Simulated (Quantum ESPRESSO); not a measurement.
σxx against uniaxial strain in rock-salt YN (space group 225): C11 (Quantum ESPRESSO, PBE)

```yaml
crystal:
  lattice:
    - [0.00000, 2.45306, 2.45306]
    - [2.41626, 0.00000, 2.45306]
    - [2.41626, 2.45306, 0.00000]
  atoms:
    - { symbol: Y, position: [0.00000, 0.00000, 0.00000] }
    - { symbol: N, position: [0.50000, 0.50000, 0.50000] }
```

Method: PBE, GBRV 1.5 ultrasoft (PBE) pseudopotentials (plane waves; Quantum ESPRESSO). Settings: ecutwfc = 52 Ry; ecutrho = 416 Ry; occupations = smearing; smearing = fd; degauss = 0.000734986 Ry; potentials = {Y: y_pbe_v1.4.uspp.F.UPF, N: n_pbe_v1.2.uspp.F.UPF}; K_POINTS = automatic 14 14 14 0 0 0; conv_thr = 1e-10 Ry. The cell above is the first row's. The rows stretch one cube axis (x) by the strain ε and hold the other two. Stress is positive in tension. In all rows fractional positions and the k mesh are held.

```
ε (%)  σxx (GPa)
-----  ---------
-1.5       -5.05
-1.0       -3.22
-0.5       -1.50
0.0         0.12
0.5         1.64
1.0         3.06
1.5         4.39
2.0            ?
```

The 7 complete rows are fitted with a parabola, σxx against ε. Least squares gives σxx = 0.120 + 3.1443·ε - 0.2000·ε². Residuals (row less fit): -0.004, 0.004, 0.002, 0.000, -0.002, -0.004, 0.004; standard error 0.004 (degrees of freedom: 4). The slope at ε = 0, 3.1443 GPa per cent, gives C11 ≈ 100 × 3.1443 = 314 GPa, for the static lattice.

**Question.** Estimate the missing σxx (ε = 2.0); what did the run itself give?

**Answer.** σxx = 0.120 + 3.1443 × 2.0 - 0.2000 × 2.0² = 5.609 GPa. The calculation gives 5.64 GPa, 0.031 GPa above the prediction (0.3 % of the range of σxx in the table). The row lies outside the fitted rows, so this is an extrapolation. From the scatter of the fitted rows alone, a prediction at this place has a standard error of 0.008 GPa, so the miss is 4.0 times that.

Carrying the step between the two nearest rows on in a straight line would have given 5.72, off by 0.08; series whose last step already gives the withheld value aren't shown. The reference cell has the volume at which an earlier scan in this program and functional put its minimum by a fit. The runs keep the symmetry of the cell, so they don't test it for distortions. The unstrained cell stands at a pressure of -0.12 GPa, and the constants belong to that pressure. By symmetry this strain leaves no force on the atoms; the largest in the rows is 0.000 eV/Å. Cutoffs and mesh are single choices, not tested for convergence of this quantity. Series with a scatter that would blur these digits, or in which a gap closes, are not shown. Strain series were run only where this level's volume lies within 10 % of a first guess from the measured size.

Terms beyond the fitted order, or numerical noise in single rows, can give a miss of this size; the table doesn't tell which.
